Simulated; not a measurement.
**By hand: energy of one form of TiO2 over another**

We look at the energy of one form of TiO2 over another. The value is E(A) − E(B), in meV per atom.

A: TiO2 (P2₁/c), 12 atoms in the cell; this is a cell whose start was taken from, or built on, an entry of a structure database, and that this text hasn't matched to a measured one; spin state with PBE: run without spin.
```xyz
12
Lattice="4.8563 0.0000 -0.0215 0.0000 4.9053 0.0000 -0.8929 0.0000 5.0283" Properties=species:S:1:pos:R:3 pbc="T T T"
Ti     0.6970     2.1659     3.6032
Ti     3.2664     2.7394     1.4036
Ti     2.8200     4.6185     3.9178
Ti     1.1434     0.2868     1.0890
O      1.3349     3.6362     4.7925
O      2.6285     1.2691     0.2144
O      2.1821     1.1835     2.7286
O      1.7813     3.7218     2.2783
O     -0.0255     1.5618     1.7942
O      3.9889     3.3435     3.2126
O      4.4353     4.0144     0.6984
O     -0.4719     0.8909     4.3084
```

B: TiO2 (rutile, P4₂/mnm), 6 atoms in the cell; spin state with PBE: run without spin. Conventional cell: a = b = 4.644 Å, c = 2.964 Å, α = β = γ = 90.00°.

The program with PAW potentials; structures come from PBE relaxations, nuclei static, no net charge. The program runs with its PAW set soft_1. Other levels take these structures, unless marked own geometry. A dispersion term (D3(BJ), or D4 for r2SCAN) was computed beside these levels and is taken off wherever the name lacks it. Space groups of crystals are read within 0.01 Å.

Total energies of the cells in eV, at zero smearing width. They compare only within one column; the weights balance every element.

| cell | atoms | weight | PBE | r2SCAN (own geometry) |
|---|---|---|---|---|
| A: TiO2 (P2₁/c) | 12 | +1 | -14554.26484 | -14584.83967 |
| B: TiO2 (rutile) | 6 | −2 | -7277.31971 | -7292.57449 |

PBE: (-14554.26484) − 2 × (-7277.31971) = 0.375 eV; dividing by 12 atoms gives 31 meV/atom.

r2SCAN (own geometry): (-14584.83967) − 2 × (-7292.57449) = 0.309 eV; dividing by 12 atoms gives 26 meV/atom.

What follows from the PBE value: Against the thermal energy at 300 K, k_BT = 25.9 meV, the difference of 31.2 meV per atom is 1.2 k_BT. To turn the order at 1000 K, where k_BT = 86.2 meV, the higher one would need 0.36 k_B per atom more entropy.
